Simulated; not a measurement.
## Bulk modulus B0 of CoAl (model structure, Fm-3m, No. 225) at several levels of theory

No measured value is used here.

| level (code) | value (GPa) | cell (Å³/atom) |
|---|---|---|
| LDA | 142 | 12.81 |
| PBE | 121 | 13.72 |
| PBEsol | 132 | 13.25 |

Spin-polarised runs: LDA (parallel moments), PBE (parallel moments), PBEsol (parallel moments). LDA, PBE, PBEsol: the starting moments vanished in the run, and other orders were not tried. LDA, PBE, PBEsol: the bulk modulus is −V dP/dV from two relaxed cells at ±2 % in volume. Each level is taken at its own relaxed cell. The program's density-functional and Hartree–Fock values are scalar-relativistic unless marked +SOC, with PAW data made under PBE.

A model structure was made by putting elements into a prototype or built by hand; it is no filed structure, need not be a known phase, and can be a saddle point held by its symmetry.

The program is a quantum-chemistry and plane-wave code.
